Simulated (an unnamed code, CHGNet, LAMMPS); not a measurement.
**How well does each level of theory give the lattice parameter a of antifluorite Na₂O?**

Reference value: 5.55 Å (measured, room temperature, no zero-point or thermal correction; as tabulated in Shukla et al. (1998), arXiv:cond-mat/9803380).

| level (code) | value (Å) |
|---|---|
| ionic model binks1994 (shell model, LAMMPS) | 5.551 |
| ionic model bush1994 (shell model, LAMMPS) | 5.550 |
| CHGNet 0.3.0 (CHGNet) | ___ |
| LDA (unnamed code) | 5.405 |
| PBE (unnamed code) | 5.591 |
| PBEsol (unnamed code) | ___ |
| r²SCAN (unnamed code) | ___ |
| HSE06 (unnamed code) | 5.508 |
| PBE0 (unnamed code) | 5.508 |

Task: What belongs in the gaps?

Result: 
- CHGNet 0.3.0 (CHGNet), value (Å): 5.617
- PBEsol (unnamed code), value (Å): 5.522
- r²SCAN (unnamed code), value (Å): 5.497

Differences against the reference: ionic model binks1994 +0.02 %, ionic model bush1994 0.00 %, CHGNet 0.3.0 +1.21 %, LDA -2.61 %, PBE +0.74 %, PBEsol -0.50 %, r²SCAN -0.95 %, HSE06 -0.76 %, PBE0 -0.76 %.

Leaving aside ionic model binks1994, ionic model bush1994, which can be fitted to such values or carry a doubt: The reference is not for a static lattice or low temperature, so close values are not ranked against it. Off by more than 1.25 % (a bound picked here): LDA (-2.61 %).

The measured value isn't corrected to a static lattice, so vibrations enter the comparison. A static lattice is as a rule a little smaller than the measured one.  Cutoffs and k meshes differ between the levels. The unnamed code's density-functional and Hartree–Fock values are scalar-relativistic unless marked +SOC, with PAW data made under PBE.

Empirical potentials (ionic model binks1994, ionic model bush1994) are fitted to chosen data, which need not cover the solid at hand: agreement can be built in, and what lay outside the fit can be far off. Machine-learned potentials (CHGNet 0.3.0) are trained on DFT data, which may include these solids.

Differences are worked out from the printed values.
